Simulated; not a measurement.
Electronic density of states of amorphous Si60O30, density 2.20 g/cm³, on a 2×2×2 Γ-centred mesh with a Gaussian width of 0.1 eV; energies count from the Fermi level, whose place inside the gap is arbitrary. Cell and mesh are small, so fine structure isn't converged. The numbers are results of PBE, scalar-relativistic without spin-orbit coupling (plane waves to 420 eV, PAW), not measurements. Sampling: a 2×2×2 Γ-centred mesh; Fermi-Dirac width 0.02 eV; no spin polarisation. The usual formal charges leave 180 electrons over, so the level spacing at the Fermi energy parts defect or band states and needn't be the band gap. The spacing is a value of this cell and mesh.

The cell was made by melting and quenching with the CHGNet potential and then relaxed with DFT. O atoms were pushed apart under 1.9 Å during the dynamics, to hinder bonds among them. The hot cell started wider than the set density and was brought back towards it in steps. It is the lowest in DFT energy of 2 quenches. It is a model cell: composition and starting density were chosen by hand, and all elements were melted together. No dispersion term was used. Its density started from a set value of 2.20 and ended at 2.20 g/cm³. Cooling (nominally 590 K/ps over its main leg) ran many orders faster than in experiment, which tends to leave more defects and strain. One small periodic cell is one sample of the glass; other quenches scatter about these values. The volume was held where the preparation left it, at a PBE pressure of 0.3 GPa. Stress components on the final sampling reach 2.3 GPa. On a 2×2×2 Γ-centred mesh force components of up to 0.25 eV/Å stay, since the relaxation ran on the zone centre alone.

| E - EF (eV) | states/(eV atom) |
|---|---|
| -12.00 | 0.02 |
| -11.90 | 0.09 |
| -11.80 | 0.15 |
| -11.70 | 0.16 |
| -11.60 | 0.19 |
| -11.50 | 0.18 |
| -11.40 | 0.20 |
| -11.30 | 0.22 |
| -11.20 | 0.19 |
| -11.10 | 0.18 |
| -11.00 | 0.23 |
| -10.90 | 0.24 |
| -10.80 | 0.23 |
| -10.70 | 0.23 |
| -10.60 | 0.23 |
| -10.50 | 0.26 |
| -10.40 | 0.24 |
| -10.30 | 0.25 |
| -10.20 | 0.30 |
| -10.10 | 0.33 |
| -10.00 | 0.28 |
| -9.90 | 0.21 |
| -9.80 | 0.21 |
| -9.70 | 0.23 |
| -9.60 | 0.28 |
| -9.50 | 0.27 |
| -9.40 | 0.23 |
| -9.30 | 0.21 |
| -9.20 | 0.23 |
| -9.10 | 0.27 |
| -9.00 | 0.29 |
| -8.90 | 0.27 |
| -8.80 | 0.28 |
| -8.70 | 0.29 |
| -8.60 | 0.28 |
| -8.50 | 0.28 |
| -8.40 | 0.30 |
| -8.30 | 0.32 |
| -8.20 | 0.35 |
| -8.10 | 0.30 |
| -8.00 | 0.24 |
| -7.90 | 0.26 |
| -7.80 | 0.26 |
| -7.70 | 0.26 |
| -7.60 | 0.31 |
| -7.50 | 0.29 |
| -7.40 | 0.28 |
| -7.30 | 0.26 |
| -7.20 | 0.26 |
| -7.10 | 0.31 |
| -7.00 | 0.35 |
| -6.90 | 0.39 |
| -6.80 | 0.35 |
| -6.70 | 0.33 |
| -6.60 | 0.36 |
| -6.50 | 0.41 |
| -6.40 | 0.41 |
| -6.30 | 0.44 |
| -6.20 | 0.49 |
| -6.10 | 0.47 |
| -6.00 | 0.47 |
| -5.90 | 0.46 |
| -5.80 | 0.48 |
| -5.70 | 0.52 |
| -5.60 | 0.56 |
| -5.50 | 0.57 |
| -5.40 | 0.57 |
| -5.30 | 0.57 |
| -5.20 | 0.55 |
| -5.10 | 0.60 |
| -5.00 | 0.65 |
| -4.90 | 0.65 |
| -4.80 | 0.66 |
| -4.70 | 0.64 |
| -4.60 | 0.61 |
| -4.50 | 0.55 |
| -4.40 | 0.53 |
| -4.30 | 0.59 |
| -4.20 | 0.58 |
| -4.10 | 0.50 |
| -4.00 | 0.46 |
| -3.90 | 0.43 |
| -3.80 | 0.40 |
| -3.70 | 0.39 |
| -3.60 | 0.41 |
| -3.50 | 0.40 |
| -3.40 | 0.39 |
| -3.30 | 0.41 |
| -3.20 | 0.38 |
| -3.10 | 0.32 |
| -3.00 | 0.32 |
| -2.90 | 0.34 |
| -2.80 | 0.36 |
| -2.70 | 0.37 |
| -2.60 | 0.38 |
| -2.50 | 0.38 |
| -2.40 | 0.38 |
| -2.30 | 0.35 |
| -2.20 | 0.36 |
| -2.10 | 0.38 |
| -2.00 | 0.43 |
| -1.90 | 0.44 |
| -1.80 | 0.41 |
| -1.70 | 0.37 |
| -1.60 | 0.32 |
| -1.50 | 0.32 |
| -1.40 | 0.32 |
| -1.30 | 0.31 |
| -1.20 | 0.28 |
| -1.10 | 0.26 |
| -1.00 | 0.22 |
| -0.90 | 0.20 |
| -0.80 | 0.21 |
| -0.70 | 0.17 |
| -0.60 | 0.12 |
| -0.50 | 0.03 |
| -0.40 | 0.00 |
| -0.30 | 0.03 |
| -0.20 | 0.10 |
| -0.10 | 0.08 |
| 0.00 | 0.02 |
| 0.10 | 0.07 |
| 0.20 | 0.14 |
| 0.30 | 0.14 |
| 0.40 | 0.08 |
| 0.50 | 0.07 |
| 0.60 | 0.16 |
| 0.70 | 0.26 |
| 0.80 | 0.23 |
| 0.90 | 0.19 |
| 1.00 | 0.21 |
| 1.10 | 0.23 |
| 1.20 | 0.26 |
| 1.30 | 0.30 |
| 1.40 | 0.34 |
| 1.50 | 0.35 |
| 1.60 | 0.35 |
| 1.70 | 0.35 |
| 1.80 | 0.33 |
| 1.90 | 0.38 |
| 2.00 | 0.44 |
| 2.10 | 0.42 |
| 2.20 | 0.36 |
| 2.30 | 0.37 |
| 2.40 | 0.45 |

The level spacing at the Fermi energy on this mesh is 0.25 eV; the broadening fills part of it in the curve.
